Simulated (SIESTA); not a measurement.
Worked example: self-consistent single point of AgCl (Fm-3m, 2 atoms in the cell) in SIESTA.

Method of the run: SIESTA 5.4.2 with LDA PW92, numerical atomic orbitals DZP, PseudoDojo LDA standard norm-conserving potentials (rewritten from UPF to PSML).

```
CELL_PARAMETERS angstrom
      0.00000     2.77266     2.77266
      2.77266     0.00000     2.77266
      2.77266     2.77266     0.00000
ATOMIC_POSITIONS crystal
  Ag 0.00000 0.00000 0.00000
  Cl 0.50000 0.50000 0.50000
```

Reference input (self-consistent single point, DFT, GGA PBEsol, numerical atomic orbitals DZP, PseudoDojo PBEsol standard norm-conserving potentials (rewritten from UPF to PSML)): XC.functional = GGA; XC.authors = PBEsol; potentials = PseudoDojo PBEsol standard; PAO.BasisSize = DZP; PAO.EnergyShift = 0.005 Ry; MeshCutoff = 400 Ry; kgrid.MonkhorstPack = 10 10 10; OccupationFunction = FD; ElectronicTemperature = 10 K; MaxSCFIterations = 150; SCF.Mixer.Method = Pulay; SCF.Mixer.Weight = 0.25. This run's input differs from it in these lines:

```diff
@@ -1,2 +1,2 @@
-# files in the folder: Ag.psml Cl.psml (PseudoDojo PBEsol standard)
+# files in the folder: Ag.psml Cl.psml (PseudoDojo LDA standard)
 SystemName  AgCl
@@ -22,4 +22,4 @@
 
-XC.functional                GGA
-XC.authors                   PBEsol
+XC.functional                LDA
+XC.authors                   PW92
 PAO.BasisSize                DZP
```

Output (repeated stretches shortened):

```
        iscf     Eharris(eV)        E_KS(eV)     FreeEng(eV)     dDmax    Ef(eV) dHmax(eV)
   scf:    1    -4658.271114    -4661.229566    -4661.229573  0.517655 -3.342973  9.915272
   scf:    2    -4664.514298    -4663.258919    -4663.258919  0.384910 -3.992696  2.780104
   scf:    3    -4663.477114    -4663.405233    -4663.405233  0.138078 -4.625151  0.348583
   scf:    4    -4663.404982    -4663.407152    -4663.407152  0.038284 -4.818131  0.255345
   scf:    5    -4663.395140    -4663.404264    -4663.404264  0.042792 -4.628880  0.471792
   scf:    6    -4663.409852    -4663.408513    -4663.408513  0.028586 -4.768588  0.029986
   scf:    7    -4663.408539    -4663.408528    -4663.408528  0.001151 -4.763405  0.010219
   scf:    8    -4663.408531    -4663.408530    -4663.408530  0.000585 -4.760888  0.000199
mix: Pulay -- inversion failed, > SVD [rank/size] 4 / 7
   scf:    9    -4663.408530    -4663.408530    -4663.408530  0.000006 -4.760865  0.000093
SCF Convergence by DM+H criterion
max |DM_out - DM_in|         :     0.0000062430
max |H_out - H_in|      (eV) :     0.0000926598
SCF cycle converged after 9 iterations

Using DM_out to compute the final energy and forces

siesta: E_KS(eV) =            -4663.4085

siesta: E_KS - E_eggbox =     -4663.4085

siesta: Atomic forces (eV/Ang):
     1   -0.000000    0.000000    0.000000
     2   -0.000000   -0.000000   -0.000000
   Tot   -0.000000   -0.000000    0.000000
   Max    0.000000
   Res    0.000000    sqrt( Sum f_i^2 / 3N )
   Max    0.000000    constrained

Stress tensor Voigt[x,y,z,yz,xz,xy] (kbar):       63.73       63.73       63.73       -0.00       -0.00       -0.00
(Free)E + p*V (eV/cell)    -4665.1044
Target enthalpy (eV/cell)    -4663.4085

siesta: Program's energy decomposition (eV):
siesta: FreeEng =     -4663.408530

   [... lines left out ...]
siesta: Cell volume =         42.630674 Ang**3
siesta:         -63.73494864        -63.73494864  kBar
   [... lines left out ...]
               3s      3s      3py     3pz     3px     3py     3pz     3px
               3Pdxy   3Pdyz   3Pdz2   3Pdxz   3Pdx2-y2
   2  7.001   1.813   0.058   1.567   1.567   1.567   0.108   0.108   0.108
              0.017   0.017   0.026   0.017   0.026

mulliken: Qtot =       26.000

Mulliken Atomic Populations:
Atom #   charge [q] valence [e]  Species
     1     0.001308   18.998692  Ag
     2    -0.001308    7.001308  Cl
 Total    -0.000000
```

The run converged in 9 iterations. Against the reference run the pressure goes from -3.39 to -6.37 GPa and the gap on the mesh goes from 1.020 to 0.911 eV.

The starting cell comes from a database of computed structures (which also holds hypothetical and non-ambient phases and stackings), without a prior relaxation at this level. Values carry the incompleteness of an atom-centred basis. With a pressure of about -6 GPa the cell is away from its equilibrium volume at this level.
